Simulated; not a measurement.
The reference is ZnS in the zinc blende structure (space group F-43m, No. 216).

```
ZnS
1.0
    0.00000     2.72175     2.72175
    2.72175     0.00000     2.72175
    2.72175     2.72175     0.00000
S Zn
1 1
Direct
  0.75000   0.75000   0.75000
  0.00000   0.00000   0.00000
```

Cartesian axes are those of the cell as printed.

Computed with PBE (PAW, scalar-relativistic without spin-orbit coupling), earlier PAW set.

Before the change:

| Item | Value |
|---|---|
| Pressure | 0.01 GPa |
| Gap character | direct at Γ |
| Band gap | 2.01 eV |

It is then changed as follows: tensile biaxial strain of 1.15 % in the plane normal to [111], as in epitaxy on a mismatched substrate; the out-of-plane cell vector and the atoms relax.

**Question.** What does the calculation give for the energy relative to the base, pressure, gap character and band gap after the change?

**Answer.** The energy goes up by 2.4 meV/atom; the pressure (mean of the normal stresses, compression positive) drops by 1.09 GPa (0.01 GPa → -1.08 GPa); the gap character stays direct at Γ; the band gap falls by 0.13 eV to 1.88 eV.

No phonon test of stability was made. Labels are those of the standard path for the cell's own space group.
